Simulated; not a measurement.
Starting geometry of a relaxation of a model of amorphous Al32O24N16, as a machine-learned potential (CHGNet) left it. It is a model cell: composition and starting density were chosen by hand, and all elements were melted together.

```
CELL_PARAMETERS angstrom
      9.53014     0.00000     0.00000
      0.00000     9.53014     0.00000
      0.00000     0.00000     9.53014
ATOMIC_POSITIONS crystal
  Al 0.76757 0.03800 0.63597
  Al 0.30827 0.16805 0.55315
  Al 0.80629 0.50735 0.21354
  Al 0.78461 0.37161 0.46698
  Al 0.24967 0.25515 0.86531
  Al 0.01092 0.26220 0.65623
  Al 0.34322 0.50910 0.97363
  Al 0.70302 0.84939 0.22137
  Al 0.94206 0.97679 0.44810
  Al 0.47204 0.46485 0.60568
  Al 0.51968 0.92963 0.49441
  Al 0.10224 0.79392 0.94537
  Al 0.45439 0.66934 0.30387
  Al 0.69692 0.15067 0.32838
  Al 0.38899 0.13505 0.25410
  Al 0.94599 0.04980 0.12963
  Al 0.21671 0.81290 0.48296
  Al 0.23001 0.60590 0.19323
  Al 0.51444 0.39978 0.24066
  Al 0.01468 0.49253 0.91554
  Al 0.00113 0.76408 0.68708
  Al 0.55433 0.77110 0.75435
  Al 0.66084 0.63479 0.48668
  Al 0.83085 0.28348 0.94873
  Al 0.78139 0.72315 0.95857
  Al 0.30192 0.97118 0.75608
  Al 0.02037 0.54287 0.44758
  Al 0.50909 0.25059 0.79711
  Al 0.46317 0.97052 0.99335
  Al 0.07833 0.34519 0.15028
  Al 0.73916 0.47602 0.77798
  Al 0.19616 0.91136 0.22290
  O  0.48941 0.50400 0.40903
  O  0.46260 0.27186 0.61307
  O  0.13364 0.88561 0.78695
  O  0.07406 0.16686 0.18588
  O  0.86029 0.10927 0.98184
  O  0.62429 0.89761 0.05690
  O  0.94469 0.09451 0.60167
  O  0.10580 0.93821 0.38393
  O  0.67332 0.45873 0.60269
  O  0.66168 0.31981 0.87220
  O  0.45907 0.25684 0.14304
  O  0.34196 0.99101 0.14189
  O  0.05998 0.89650 0.09446
  O  0.21372 0.66212 0.01154
  O  0.28794 0.21279 0.38048
  O  0.53583 0.05834 0.35015
  O  0.49502 0.65687 0.61351
  O  0.40608 0.42427 0.81666
  O  0.72920 0.18841 0.50988
  O  0.11305 0.48936 0.27690
  O  0.87473 0.85544 0.57765
  O  0.41001 0.84400 0.85898
  O  0.78047 0.68906 0.14220
  O  0.97531 0.36537 0.50401
  N  0.10824 0.67301 0.55805
  N  0.82761 0.56603 0.40129
  N  0.95988 0.68557 0.87229
  N  0.28064 0.75215 0.30605
  N  0.82475 0.00024 0.28342
  N  0.59393 0.78184 0.37083
  N  0.91599 0.37743 0.79002
  N  0.70174 0.34252 0.28087
  N  0.66809 0.64144 0.83909
  N  0.42109 0.54769 0.14844
  N  0.18097 0.38925 0.98392
  N  0.39317 0.11727 0.87552
  N  0.90914 0.42010 0.07392
  N  0.18746 0.20668 0.69689
  N  0.61507 0.93418 0.66268
  N  0.33350 0.96012 0.56240
```

The numbers are results of PBE, scalar-relativistic without spin-orbit coupling (plane waves to 420 eV, PAW), not measurements. Sampling: the zone centre alone; Fermi-Dirac width 0.02 eV; no spin polarisation. The cell is held.

Neighbours within Al-Al 2.66 Å, Al-O 2.28 Å, Al-N 2.20 Å, O-O 1.58 Å, O-N 1.64 Å, N-N 1.70 Å count as bonded. Two cations that share two anions don't count as bonded, nor two that share one unless they lie closer than Al-Al 2.59 Å.

Q: What does the relaxation do?

A: The energy falls by 21 meV/atom in 14 steps, and the largest force component goes from 0.69 to 0.007 eV/Å. The calculation finished and met its thresholds. Stress components of up to 4.5 GPa stay. Mean coordination at one set of cut-offs (metal atoms count anions alone where O, N, F or Cl are present): Al 4.06 to 3.97, O 2.92 to 2.79, N 3.75 to 3.75.

Q: How do the atoms move (Å, apart from the cell's own change and a common shift)?

A: 
```tsv
atom	dx	dy	dz
Al23	0.85	0.48	0.01
Al1	-0.30	0.42	0.07
O53	0.03	-0.49	-0.10
O49	-0.40	0.18	0.07
O41	0.06	0.37	-0.18
O42	0.03	-0.23	-0.32
O38	-0.13	0.28	0.19
N58	0.31	0.03	-0.18
Al25	0.13	-0.30	-0.05
N57	0.19	-0.24	0.09
O33	-0.30	-0.11	-0.02
O39	-0.23	-0.18	0.08
Al5	-0.23	-0.17	0.08
O50	0.17	0.23	-0.02
O51	-0.10	0.26	0.04
Al28	-0.22	0.17	0.00
Al27	0.21	-0.14	-0.06
Al17	0.15	-0.15	0.13
Al21	0.16	-0.18	0.02
Al10	-0.02	0.22	-0.09
Al9	-0.11	-0.19	0.09
O40	-0.06	-0.18	0.14
Al13	0.14	-0.07	0.15
Al4	0.01	0.18	-0.11
Al18	0.19	-0.01	0.05
O34	-0.13	0.15	0.00
N62	0.17	-0.04	0.10
Al6	-0.09	-0.11	-0.10
O47	-0.15	-0.08	0.03
Al32	-0.04	-0.11	0.13
Al29	-0.09	0.10	0.10
Al31	-0.06	-0.07	-0.14
O44	-0.14	0.02	0.08
N70	-0.13	-0.09	0.01
N60	0.13	-0.02	0.09
O46	0.11	0.06	0.09
O36	-0.05	0.08	-0.12
O52	0.13	-0.03	-0.07
N69	-0.06	0.04	-0.13
N66	0.14	0.02	-0.02
Al20	0.00	-0.08	-0.12
O56	0.00	-0.10	-0.10
N59	0.10	-0.09	-0.01
N63	-0.04	-0.07	-0.09
O54	0.05	0.07	0.08
O48	-0.03	0.04	0.10
O55	-0.06	0.06	-0.06
N68	-0.10	0.04	0.02
Al15	-0.06	-0.03	0.08
Al7	0.06	0.08	-0.03
Al8	-0.05	0.09	0.00
N67	0.01	0.06	-0.08
Al30	-0.02	0.06	-0.07
Al24	-0.02	-0.06	-0.07
O35	0.03	-0.09	0.01
N64	-0.01	0.09	-0.03
N71	0.09	0.02	-0.01
N61	-0.01	0.04	0.08
Al3	0.00	0.04	-0.08
O43	-0.02	-0.06	0.06
O45	-0.03	-0.04	0.07
Al14	-0.04	0.07	0.03
N65	0.00	-0.03	-0.08
Al12	0.03	-0.04	0.07
Al11	0.00	-0.05	0.03
Al19	-0.05	-0.03	0.03
Al22	-0.06	0.01	-0.01
O37	-0.02	-0.05	-0.01
N72	0.03	-0.02	0.04
Al16	-0.03	0.01	0.04
Al2	-0.04	-0.01	0.02
Al26	0.02	-0.03	0.03
```
